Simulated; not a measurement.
# (SrTiO3)1/(BaTiO3)3 cubic perovskite (001) superlattice on SrTiO3 (BaTiO3 held in this type, which need not be the stable form; untilted and non-polar, as the cell's symmetry holds it, where a distortion can lie lower)

A (001) superlattice of 1 unit cells of SrTiO3 and 3 of BaTiO3 (both in the cubic perovskite type), in-plane lattice that of SrTiO3; the cell holds Sr1O12Ti4Ba3 (BaTiO3 held in this type, which need not be the stable form; untilted and non-polar, as the cell's symmetry holds it, where a distortion can lie lower).

Level of theory: PBE (plane waves to 420 eV, PAW). Scalar-relativistic, without spin–orbit coupling; the runs are not spin-polarised; PBE gaps are too small against experiment. Its k-point mesh 6×6×2, Fermi–Dirac width 0.01 eV.

The period is 16.18 Å and the in-plane lattice vector comes out as 3.936 Å. The strain of bulk BaTiO3 held on this lattice, in plane and along the normal comes out as -2.06 %, then +1.61 % and the PBE gap of the superlattice over the mesh and listed points off it comes out as 1.77 eV.

```yaml
crystal:
  lattice:
    - [3.93647, 0.00000, 0.00000]
    - [0.00000, 3.93647, 0.00000]
    - [0.00000, 0.00000, 16.18165]
  atoms:
    - { symbol: Sr, position: [0.00000, 0.00000, 0.00000] }
    - { symbol: O, position: [0.50000, 0.50000, 0.00000] }
    - { symbol: Ti, position: [0.50000, 0.50000, 0.12124] }
    - { symbol: O, position: [0.50000, 0.00000, 0.11979] }
    - { symbol: O, position: [0.00000, 0.50000, 0.11979] }
    - { symbol: Ba, position: [0.00000, 0.00000, 0.24749] }
    - { symbol: O, position: [0.50000, 0.50000, 0.24780] }
    - { symbol: Ti, position: [0.50000, 0.50000, 0.37375] }
    - { symbol: O, position: [0.50000, 0.00000, 0.37371] }
    - { symbol: O, position: [0.00000, 0.50000, 0.37371] }
    - { symbol: Ba, position: [0.00000, 0.00000, 0.50000] }
    - { symbol: O, position: [0.50000, 0.50000, 0.50000] }
    - { symbol: Ti, position: [0.50000, 0.50000, 0.62625] }
    - { symbol: O, position: [0.50000, 0.00000, 0.62629] }
    - { symbol: O, position: [0.00000, 0.50000, 0.62629] }
    - { symbol: Ba, position: [0.00000, 0.00000, 0.75251] }
    - { symbol: O, position: [0.50000, 0.50000, 0.75220] }
    - { symbol: Ti, position: [0.50000, 0.50000, 0.87876] }
    - { symbol: O, position: [0.50000, 0.00000, 0.88021] }
    - { symbol: O, position: [0.00000, 0.50000, 0.88021] }
```
